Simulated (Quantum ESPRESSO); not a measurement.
Quantum ESPRESSO run on a (001) slab of TiN (cut from a parent of space group no. 225; 8 atoms in the cell): self-consistent single point.

Computed with PBEsol, PseudoDojo standard norm-conserving (PBESOL) pseudopotentials (plane waves; Quantum ESPRESSO 7.5).

The change in words: vacuum of 8 angstrom (first run: 14 Å); tstress: true → default; tefield: default → true; dipfield: default → true; edir: default → 3; emaxpos: default → 0.97; eopreg: default → 0.05; and 1 further keys. Reference geometry:
```xyz
8
Lattice="3.0131 0.0000 0.0000 0.0000 3.0131 0.0000 0.0000 0.0000 20.3918" Properties=species:S:1:pos:R:3 pbc="T T T"
N      1.5066     1.5066     9.1306
N      0.0000     0.0000     7.0000
N      1.5066     1.5066    13.3918
N      0.0000     0.0000    11.2612
Ti     0.0000     0.0000     9.1306
Ti     1.5066     1.5066     7.0000
Ti     0.0000     0.0000    13.3918
Ti     1.5066     1.5066    11.2612
```

Reference input (self-consistent single point, DFT, PBEsol, plane waves, PseudoDojo standard norm-conserving (PBESOL) pseudopotentials): ecutwfc = 85 Ry; occupations = smearing; smearing = fd; degauss = 0.0073499 Ry; mixing_mode = local-TF; potentials = {N: N.upf, Ti: Ti.upf}; K_POINTS = automatic 7 7 1 0 0 0; conv_thr = 1e-11 Ry; mixing_beta = 0.3. This run's input differs from it in these lines:

```diff
@@ -6,3 +6,4 @@
     tprnfor = .true.
-    tstress = .true.
+    tefield = .true.
+    dipfield = .true.
 /
@@ -11,3 +12,3 @@
     celldm(1) = 5.693977250
-    celldm(3) = 6.76766696879
+    celldm(3) = 4.77637786443
     nat = 8
@@ -18,2 +19,6 @@
     degauss = 0.0073499
+    edir = 3
+    emaxpos = 0.970
+    eopreg = 0.05
+    eamp = 0.0
 /
@@ -28,10 +33,10 @@
 ATOMIC_POSITIONS {alat}
-N     0.500000000    0.500000000    3.030277027
-N     0.000000000    0.000000000    2.323170879
-N     0.500000000    0.500000000    4.444496090
-N     0.000000000    0.000000000    3.737389942
-Ti    0.000000000    0.000000000    3.030277027
-Ti    0.500000000    0.500000000    2.323170879
-Ti    0.000000000    0.000000000    4.444496090
-Ti    0.500000000    0.500000000    3.737389942
+N     0.500000000    0.500000000    2.034631890
+N     0.000000000    0.000000000    1.327527358
+N     0.500000000    0.500000000    3.448850506
+N     0.000000000    0.000000000    2.741745975
+Ti    0.000000000    0.000000000    2.034631890
+Ti    0.500000000    0.500000000    1.327527358
+Ti    0.000000000    0.000000000    3.448850506
+Ti    0.500000000    0.500000000    2.741745975
 K_POINTS {automatic}
```

Output (repeated stretches shortened):

```
     Self-consistent Calculation

     iteration #  1     ecut=    85.00 Ry     beta= 0.30

     Adding external electric field

     Computed dipole along edir(3) :
        Dipole                0.0195 Ry au,          0.0494 Debye
        Dipole field          0.0003 Ry au,

        Potential amp.       -0.0143 Ry
        Total length         25.8368 bohr

     total energy              =    -558.23856528 Ry
     estimated scf accuracy    <       3.90625726 Ry

     iteration #  2     ecut=    85.00 Ry     beta= 0.30

     Adding external electric field

     Computed dipole along edir(3) :
   [... lines left out ...]
        Dipole                0.0024 Ry au,          0.0061 Debye
        Dipole field          0.0000 Ry au,

        Potential amp.       -0.0018 Ry
        Total length         25.8368 bohr

     total energy              =    -558.07056410 Ry
     estimated scf accuracy    <          1.7E-11 Ry

     iteration # 37     ecut=    85.00 Ry     beta= 0.30

     Adding external electric field

     Computed dipole along edir(3) :
        Dipole                0.0024 Ry au,          0.0061 Debye
        Dipole field          0.0000 Ry au,

        Potential amp.       -0.0018 Ry
        Total length         25.8368 bohr
     End of self-consistent calculation

     the Fermi energy is     8.8451 ev

!    total energy              =    -558.07056410 Ry
     estimated scf accuracy    <          8.9E-13 Ry
     smearing contrib. (-TS)   =      -0.01097639 Ry
     internal energy E=F+TS    =    -558.05958771 Ry

     electric field correction =       0.00000008 Ry

     convergence has been achieved in  37 iterations

     Forces acting on atoms (cartesian axes, Ry/au):

     atom    1 type  1   force =    -0.00000001   -0.00000002   -0.02880070
     atom    2 type  1   force =    -0.00000000    0.00000001   -0.03136839
     atom    3 type  1   force =    -0.00000000   -0.00000001    0.03139494
     atom    4 type  1   force =     0.00000000   -0.00000001    0.02880503
     atom    5 type  2   force =     0.00000000    0.00000002   -0.00551478
     atom    6 type  2   force =     0.00000000    0.00000000    0.08179483
     atom    7 type  2   force =    -0.00000000    0.00000001   -0.08180460
     atom    8 type  2   force =     0.00000001   -0.00000001    0.00549367

     Total force =     0.130659     Total SCF correction =     0.000002

   JOB DONE.
```

The run converged in 37 iterations. Against the reference run the free energy stays essentially unchanged (within 1 meV/atom) and the largest force goes from 2.158 to 2.103 eV/Å. The full log also holds: “c_bands:  2 eigenvalues not converged”.

The starting cell has typed, rounded lattice constants, without a prior relaxation at this level. The slab is cut from that crystal, and its faces are unrelaxed. Its lattice was rescaled by up to half a per cent. Spin polarisation is off, so a magnetic state, if there is one, cannot be reached. Forces in this geometry exceed 1 eV/Å.

Cost on one core of a shared machine: roughly 9 min.
